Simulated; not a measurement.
**A computed series for TiAl: response to strain**

The reference is TiAl (space group P4/mmm, No. 123; relaxed with 0.1 eV smearing).

```yaml
crystal:
  lattice:
    - [2.79629, 0.00000, 0.00000]
    - [0.00000, 2.79629, 0.00000]
    - [0.00000, 0.00000, 4.03814]
  atoms:
    - { symbol: Ti, position: [0.00000, 0.00000, 0.00000] }
    - { symbol: Al, position: [0.50000, 0.50000, 0.50000] }
```

Cartesian axes are those of the cell as printed.

Strains are applied to the cell and any free atomic positions relax; under biaxial strain the out-of-plane vector relaxes too.

Level of theory: PBEsol, no spin-orbit coupling.

Candidates:
(a) biaxial strain −1.50 %, plane normal [001], relaxed out of plane
(b) biaxial strain +2.50 %, plane normal [001], relaxed out of plane
(c) biaxial strain −2.50 %, plane normal [001], relaxed out of plane

Order them by out-of-plane strain, highest first.

(c) biaxial strain −2.50 %, plane normal [001], relaxed out of plane (+2.56 %), (a) biaxial strain −1.50 %, plane normal [001], relaxed out of plane (+1.54 %), (b) biaxial strain +2.50 %, plane normal [001], relaxed out of plane (-2.86 %)

Whether these cells are dynamically stable was not tested. All final runs are without spin polarisation.
